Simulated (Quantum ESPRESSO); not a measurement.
A self-consistent single point of ZnS (P6_3mc, 20 atoms in the cell) with Quantum ESPRESSO

Method of the run: PBE, PSlibrary ultrasoft (PBE) pseudopotentials (plane waves; Quantum ESPRESSO).

This input was run:

```fortran
&control
   calculation = 'scf'
   prefix = 'pwscf'
   outdir = './work'
   pseudo_dir = './'
   tprnfor = .true.
   tstress = .true.
/
&system
   ibrav = 4
   celldm(1) = 7.19479224
   celldm(3) = 8.1796117074
   nat = 20
   ntyp = 2
   ecutwfc = 50
   ecutrho = 300
   occupations = 'fixed'
   nbnd = 94
/
&electrons
   conv_thr = 1.0d-10
/
ATOMIC_SPECIES
Zn    65.3800  Zn.pbe-dn-rrkjus_psl.1.0.0.UPF
S     32.0600  S.pbe-n-rrkjus_psl.1.0.0.UPF
ATOMIC_POSITIONS crystal
Zn    0.66666667    0.33333333    0.20000000
Zn    0.33333333    0.66666667    0.70000000
Zn    0.00000000    0.00000000    0.80000000
Zn    0.00000000    0.00000000    0.30000000
Zn    0.66666667    0.33333333    0.90000000
Zn    0.33333333    0.66666667    0.40000000
Zn    0.33333333    0.66666667    0.10010000
Zn    0.66666667    0.33333333    0.60010000
Zn    0.00000000    0.00000000    0.00010000
Zn    0.00000000    0.00000000    0.50010000
S     0.66666667    0.33333333    0.27490000
S     0.33333333    0.66666667    0.77490000
S     0.00000000    0.00000000    0.07500000
S     0.00000000    0.00000000    0.57500000
S     0.66666667    0.33333333    0.67500000
S     0.33333333    0.66666667    0.17500000
S     0.00000000    0.00000000    0.87490000
S     0.00000000    0.00000000    0.37490000
S     0.33333333    0.66666667    0.47510000
S     0.66666667    0.33333333    0.97510000
K_POINTS automatic
5 5 1  0 0 0
```

Output (repeated stretches shortened):

```
     file Zn.pbe-dn-rrkjus_psl.1.0.0.UPF: wavefunction(s)  3D renormalized
     G-vector sticks info
     --------------------
     sticks:   dense  smooth     PW     G-vecs:    dense   smooth      PW
     Sum        1069     721    199               231529   125953   19541

     bravais-lattice index     =            4
     lattice parameter (alat)  =       7.1948  a.u.
     unit-cell volume          =    2638.2630 (a.u.)^3
     number of atoms/cell      =           20
     number of atomic types    =            2
     number of electrons       =       180.00
     number of Kohn-Sham states=           94
     kinetic-energy cutoff     =      50.0000  Ry
     charge density cutoff     =     300.0000  Ry
     scf convergence threshold =      1.0E-10
     mixing beta               =       0.7000
     number of iterations used =            8  plain     mixing
     Exchange-correlation= PBE
                           (   1   4   3   4   0   0   0)

     crystal axes: (cart. coord. in units of alat)
               a(1) = (   1.000000   0.000000   0.000000 )
               a(2) = (  -0.500000   0.866025   0.000000 )
               a(3) = (   0.000000   0.000000   8.179612 )

     reciprocal axes: (cart. coord. in units 2 pi/alat)
               b(1) = (  1.000000  0.577350 -0.000000 )
               b(2) = (  0.000000  1.154701  0.000000 )
               b(3) = (  0.000000 -0.000000  0.122255 )

     ./Zn.pbe-dn-rrkjus_psl.1.0.0.UPF
     Pseudo is Ultrasoft + core correction, Zval = 12.0
     Using radial grid of 1201 points,  6 beta functions with:
     Q(r) pseudized with 0 coefficients

     ./S.pbe-n-rrkjus_psl.1.0.0.UPF
     Pseudo is Ultrasoft + core correction, Zval =  6.0
     Using radial grid of 1151 points,  6 beta functions with:
     Q(r) pseudized with 0 coefficients

     atomic species   valence    mass     pseudopotential
     Zn               12.00    65.38000     Zn( 1.00)
   [... lines left out ...]
        14        S      tau(  14) = (   0.0000000   0.0000000   4.7032767  )
        15        S      tau(  15) = (   0.5000000   0.2886751   5.5212379  )
        16        S      tau(  16) = (  -0.0000000   0.5773503   1.4314320  )
        17        S      tau(  17) = (   0.0000000   0.0000000   7.1563423  )
        18        S      tau(  18) = (   0.0000000   0.0000000   3.0665364  )
        19        S      tau(  19) = (  -0.0000000   0.5773503   3.8861335  )
        20        S      tau(  20) = (   0.5000000   0.2886751   7.9759394  )

     number of k points=     5
                       cart. coord. in units 2pi/alat
        k(    1) = (   0.0000000   0.0000000   0.0000000), wk =   0.0800000
        k(    2) = (   0.0000000   0.2309401   0.0000000), wk =   0.4800000
        k(    3) = (   0.0000000   0.4618802   0.0000000), wk =   0.4800000
        k(    4) = (   0.2000000   0.3464102   0.0000000), wk =   0.4800000
        k(    5) = (   0.2000000   0.5773503   0.0000000), wk =   0.4800000

     Dense  grid:   231529 G-vectors     FFT dimensions: (  40,  40, 360)

     Smooth grid:   125953 G-vectors     FFT dimensions: (  36,  36, 270)

     Initial potential from superposition of free atoms

     starting charge     179.9640, renormalised to     180.0000
     Self-consistent Calculation

     iteration #  1     ecut=    50.00 Ry     beta= 0.70
     Davidson diagonalization with overlap
     ethr =  1.00E-02,  avg # of iterations =  2.6

     Threshold (ethr) on eigenvalues was too large:
     Diagonalizing with lowered threshold

     Davidson diagonalization with overlap
     ethr =  3.06E-04,  avg # of iterations =  4.6

     total energy              =   -1693.80732174 Ry
     estimated scf accuracy    <       0.57482128 Ry

     iteration #  2     ecut=    50.00 Ry     beta= 0.70
     Davidson diagonalization with overlap
     ethr =  3.19E-04,  avg # of iterations =  3.2

     total energy              =   -1693.94681769 Ry
     estimated scf accuracy    <       0.08678309 Ry

     iteration #  3     ecut=    50.00 Ry     beta= 0.70
     Davidson diagonalization with overlap
     ethr =  4.82E-05,  avg # of iterations =  6.6

     total energy              =   -1693.96272215 Ry
     estimated scf accuracy    <       0.01524659 Ry

   [... 11 blocks of this kind left out ...]

     iteration # 15     ecut=    50.00 Ry     beta= 0.70
     Davidson diagonalization with overlap
     ethr =  3.02E-13,  avg # of iterations =  2.0

     total energy              =   -1693.96748127 Ry
     estimated scf accuracy    <          2.6E-10 Ry

     iteration # 16     ecut=    50.00 Ry     beta= 0.70
     Davidson diagonalization with overlap
     ethr =  1.43E-13,  avg # of iterations =  2.4
     End of self-consistent calculation

          k = 0.0000 0.0000 0.0000 ( 15643 PWs)   bands (ev):

    -7.2744  -7.2020  -7.1926  -6.9884  -6.9812  -6.7001  -6.6921  -6.4409
    -6.4304  -6.3283  -0.4154  -0.4110  -0.4046  -0.4046  -0.4028  -0.3985
    -0.3985  -0.3985  -0.3901  -0.3829  -0.3829  -0.3640  -0.3640  -0.3528
    -0.3528  -0.3295  -0.3295  -0.3187  -0.3187  -0.3184  -0.3099  -0.3046
    -0.3046  -0.2935  -0.2935  -0.2900  -0.2900  -0.0799  -0.0747   0.0940
     0.0940   0.0943   0.0943   0.1034   0.1034   0.1045   0.1045   0.1126
     0.1126   0.1137   0.1137   0.1228   0.1228   0.1275   0.1275   0.1438
     0.1438   0.1464   0.1464   0.3086   0.5754   1.2869   1.2932   2.4230
     2.4293   3.7633   3.7765   5.0602   5.0602   5.1214   5.1308   5.1308
     5.1392   5.1392   5.1421   5.3340   5.3340   5.3421   5.3421   5.6067
     5.6067   5.6096   5.6096   5.8438   5.8438   5.8517   5.8517   5.9236
     5.9458   5.9458   8.0981   8.6926   8.7478   9.2216

          k = 0.0000 0.2309 0.0000 ( 15706 PWs)   bands (ev):

    -7.0133  -6.9490  -6.9396  -6.7594  -6.7518  -6.5074  -6.4997  -6.2864
    -6.2759  -6.1910  -0.4476  -0.4434  -0.4162  -0.4083  -0.3895  -0.3611
    -0.3559  -0.3509  -0.3486  -0.3477  -0.3327  -0.3322  -0.3289  -0.3083
    -0.3072  -0.2990  -0.2967  -0.2905  -0.2897  -0.2700  -0.2640  -0.2528
    -0.2399  -0.2306  -0.2200  -0.2198  -0.2130  -0.0706  -0.0664   0.0531
     0.0658   0.0752   0.0830   0.0831   0.0883   0.0954   0.1035   0.1083
     0.1128   0.1148   0.1288   0.1337   0.1364   0.1426   0.1472   0.1554
     0.1582   0.1883   0.2055   0.3720   0.9449   1.4853   1.4895   2.3863
     2.3971   3.1957   3.2244   3.5572   3.6710   3.7071   3.8663   3.8925
     4.1027   4.1479   4.2443   4.5129   4.6034   4.6118   4.7026   4.7625
     4.8624   4.8671   5.2040   5.2096   5.2549   5.3281   5.5064   5.5148
     5.6134   5.6351   9.3795   9.6474   9.7731  10.1668

   [... 3 blocks of this kind left out ...]

     highest occupied, lowest unoccupied level (ev):     5.9458    8.0981

!    total energy              =   -1693.96748127 Ry
     estimated scf accuracy    <          2.3E-12 Ry

   [... lines left out ...]
     atom    8 type  1   force =     0.00000000    0.00000000   -0.00032861
     atom    9 type  1   force =     0.00000000    0.00000000    0.00049704
     atom   10 type  1   force =     0.00000000    0.00000000    0.00049704
     atom   11 type  2   force =    -0.00000000    0.00000000    0.00044762
     atom   12 type  2   force =     0.00000000    0.00000000    0.00044762
     atom   13 type  2   force =    -0.00000000   -0.00000000    0.00025684
     atom   14 type  2   force =     0.00000000    0.00000000    0.00025684
     atom   15 type  2   force =     0.00000000    0.00000000   -0.00022533
     atom   16 type  2   force =     0.00000000   -0.00000000   -0.00022533
     atom   17 type  2   force =     0.00000000    0.00000000   -0.00049214
     atom   18 type  2   force =    -0.00000000   -0.00000000   -0.00049214
     atom   19 type  2   force =     0.00000000    0.00000000   -0.00079374
     atom   20 type  2   force =     0.00000000    0.00000000   -0.00079374

     Total force =     0.002159     Total SCF correction =     0.000005

          total   stress  (Ry/bohr**3)                   (kbar)     P=       15.46
   0.00010946   0.00000000   0.00000000           16.10        0.00        0.00
   0.00000000   0.00010946   0.00000000            0.00       16.10        0.00
   0.00000000   0.00000000   0.00009627            0.00        0.00       14.16

   JOB DONE.
```

The run converged in 16 iterations.

The starting cell comes from a database of computed structures (which also holds hypothetical and non-ambient phases and stackings), without a prior relaxation at this level.

Cost on one core of a shared machine: roughly 6 min.
